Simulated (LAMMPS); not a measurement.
Melts of Al (fcc) cooled to 300 K at several rates.

Computed with classical MD, pair style eam/fs, file Al_mm.eam.fs, run in LAMMPS.

```
cooling rate (K/s)  energy above the crystal                state                  density       coordination number       rough cost
------------------  ------------------------  -------------------  -----------------------  ------------------------  ---------------
3e+12                          0.080 eV/atom  partly crystallised  2.54 g/cm³ (one sample)  12.5 (counted to 3.66 Å)  25 core-minutes
1e+13                          0.081 eV/atom                glass  2.54 g/cm³ (one sample)  12.5 (counted to 3.66 Å)   9 core-minutes
1e+14                          0.084 eV/atom                glass  2.54 g/cm³ (one sample)  12.7 (counted to 3.70 Å)   5 core-minutes
```

Energies above the crystal compare structures relaxed to 0 K after the quench; densities are at 300 K. In the partly crystallised sample only about 16% of the atoms are solid-like, so it still resembles the glasses.

Costs are rough and include melting and analysis.

Caution (row 3e+12): the cell keeps the atom count and shape of the starting crystal, which eases freezing.
